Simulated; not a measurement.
```
CELL_PARAMETERS angstrom
      4.24038     4.24157    -0.00132
     -4.23986     4.24105    -0.00340
      0.00208    -0.00472     8.52831
ATOMIC_POSITIONS crystal
  Ba 0.00139 0.00042 0.00121
  Ba 0.00080 0.00166 0.49452
  Ba 0.50042 0.49990 0.00131
  Ba 0.50171 0.50225 0.49441
  Zr 0.50111 0.00108 0.24784
  Zr 0.50108 0.00106 0.74784
  Zr 0.00110 0.50107 0.24787
  Pb 0.00107 0.50105 0.74787
  O  0.49284 0.00582 0.99871
  O  0.50923 0.99649 0.49715
  O  0.01053 0.49627 0.00418
  O  0.99151 0.50595 0.49157
  O  0.26737 0.73531 0.24977
  O  0.22167 0.79207 0.74578
  O  0.73458 0.26715 0.24601
  O  0.78063 0.20993 0.75003
  O  0.23513 0.23485 0.25408
  O  0.29208 0.28047 0.74117
  O  0.76689 0.76755 0.24170
  O  0.71010 0.72164 0.75463
```

The numbers are results of PBE (plane waves to 420 eV, PAW), not measurements. Spin–orbit coupling is left out; with elements this heavy it can move edges by tenths of an eV. Its k-point mesh 5×5×4, Fermi–Dirac width 0.05 eV.

Question: Give the composition and order of this alloy cell, and its volume and bond lengths.

Answer: A 20-atom cell of Ba(Zr,Pb)O3 started in the perovskite structure, site fractions Zr 0.750, Pb 0.250, short-range order -0.33 among the nearest mixed sites of the first mixed sublattice (0 is random, a negative value favours unlike neighbours), space group P-1 at the end.
The volume per atom comes out as 15.34 Å³, the Ba–O bonds (within 1.22 times the sum of covalent radii) is 3.008 Å on average, from 2.790 to 3.285 (48) and the Ba–Zr distance (between neighbouring cations, not a bond; within 1.22 times the sum of covalent radii) is 3.674 Å on average, from 3.658 to 3.704 (24). The O–Zr bonds (within 1.22 times the sum of covalent radii) is 2.115 Å on average, from 2.079 to 2.140 (18), and the Ba–Pb distance (again not a bond; within 1.22 times the sum of covalent radii) is 3.696 Å on average, from 3.691 to 3.701 (8). Each Zr keeps six O neighbours and each Ba twelve, so the cell is still a perovskite, though a distorted one.
